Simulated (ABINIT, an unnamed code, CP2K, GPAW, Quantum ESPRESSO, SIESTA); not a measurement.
**As (P-1, 2 atoms in the cell) computed with different codes at matched settings**

Self-consistent single point.

```xyz
2
Lattice="1.8774 1.0839 3.7043 -1.8774 1.0839 3.7043 0.0000 -2.1678 3.7043" Properties=species:S:1:pos:R:3 pbc="T T T"
As    -0.0182    -0.0140     2.4756
As     0.0182     0.0140     8.6374
```

Shared settings, as the unnamed code writes them: kpoints.mp_grid.grid = 7 7 7; scf.occupations.method = fermi_dirac; scf.occupations.width = 0.0073 Ry. Potentials and cutoffs stand in the table.

```csv
code,model,pressure (GPa),largest force (eV/Å),cutoff
ABINIT,"PBEsol, PAW (JTH v2.0 PBE PAW, files made for PBE)",-0.48,0.596,20 Ha
GPAW,"PBEsol, GPAW PAW datasets PBEsol (made by gpaw-setup)",-0.36,0.630,600 eV
CP2K,"PBEsol, GPW, DZVP-MOLOPT-SR-GTH basis, GTH-PBE potentials (GTH_POTENTIALS)",1.58,0.928,grid 400 Ry
Quantum ESPRESSO,"PBEsol, SSSP 1.1.2 precision (PBE) pseudopotentials",-0.15,0.649,45 Ry
SIESTA,"GGA PBEsol, numerical atomic orbitals DZP, PseudoDojo PBEsol standard norm-conserving potentials (rewritten from UPF to PSML)",3.65,1.498,grid 300 Ry
unnamed code,"PBEsol, PAW files made with PBE",-0.61,"vector (0.214, 0.170, 0.504)",30.9 Ry
```

The spread over the programs that give each value: pressure within 4.26 GPa.

CP2K and SIESTA use small atom-centred bases, whose incompleteness enters pressures, forces and empty levels differently from a plane-wave cutoff. The unnamed code's pressure is given at a fixed set of plane waves, as the other plane-wave codes print theirs. In the pressure, CP2K (by 2.00) and SIESTA (by 4.07) lie more than 1 GPa from the median of the plane-wave programs. In the force vectors, CP2K (by 0.330) and SIESTA (by 0.913) lie more than 0.08 eV/Å from the median of the plane-wave programs.

The starting cell comes from a database of computed structures (which also holds hypothetical and non-ambient phases and stackings), without a prior relaxation at this level. Its atoms were displaced at random from the sites of space group no. 166.

Left out of this page: PySCF and Elk (not drawn, or without a comparable value); FLEUR (unsound by tests on forces, stress, charge or solver warnings).

Keys are those of the unnamed code.
